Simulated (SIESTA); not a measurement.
## A short convergence ladder for WS2 (P3m1, 6 atoms in the cell)

```
WS2
1.0
    1.57028    -2.71980     0.00000
    1.57028     2.71980     0.00000
    0.00000     0.00000    12.28304
W S
2 4
Direct
  0.33333   0.66667   0.25407
  0.66667   0.33333   0.75000
  0.33333   0.66667   0.87800
  0.66667   0.33333   0.37800
  0.66667   0.33333   0.12200
  0.33333   0.66667   0.62200
```

Base method: GGA PBE, numerical atomic orbitals DZP, PseudoDojo PBE standard norm-conserving potentials (rewritten from UPF to PSML) in SIESTA.

Base settings: XC.functional = GGA; XC.authors = PBE; potentials = PseudoDojo PBE standard; PAO.BasisSize = DZP; PAO.EnergyShift = 0.005 Ry; MeshCutoff = 300 Ry; kgrid.MonkhorstPack = 4 4 1; OccupationFunction = FD; ElectronicTemperature = 50 meV; MaxSCFIterations = 150.

**The width of Fermi-Dirac smearing**

The mesh stays at the base's, so the ladder's end is converged at best in this setting alone.

WS2 is a semiconductor, so widths far below its gap leave the occupations, and with them the free energy, all but unchanged.

Only the free energy is tabulated.

```csv
ElectronicTemperature,free energy less the last step's (meV/atom)
1000 meV,-472.30
500 meV,-42.04
200 meV,-0.84
100 meV,-0.01
20 meV,0.00
```

Widest ElectronicTemperature that holds the free energy within 1 meV/atom of the last step, with all finer ones: 200 meV; the step before is off by 42 meV/atom.

On the base run: the starting cell has typed, rounded lattice constants, without a prior relaxation at this level. Its lattice was rescaled by up to half a per cent. One atom was moved a little off its site on purpose. Spin polarisation is off. Values carry the incompleteness of an atom-centred basis. In the base run, with a pressure of about 8 GPa the cell is away from its equilibrium volume at this level. In the base run, forces exceed 1 eV/Å.
